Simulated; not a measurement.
Surface energy of the (100) surface of fcc La in its 1x1 cell, outermost plane spacing 2.64 Å in the ideal cut, worked from total energies, which count from the potentials' own zero.

Method: PBE (plane waves to 420 eV, PAW).

Slab: 5 atoms, 10.6 Å thick at the start; k 10x10x1, smearing 0.1 eV, dipole-corrected; all atoms relaxed; start symmetry kept, larger cells not searched; no spin, no spin-orbit, no U.

```tsv
quantity	value
slab, La5	-31249.2317 eV
bulk cell, La, on the slab's in-plane mesh	-6250.0903 eV
area of one face	13.967 Å²
```

Question: What surface energy follows, as the mean over the slab's two faces?

Answer: the slab holds N = 5 bulk cells, so E(slab) − N·E(bulk) = 1.220 eV. Divided by 2A = 27.93 Å² this is 43.7 meV/Å², and with 1 eV/Å² = 16.02 J/m², γ = 0.70 J/m².
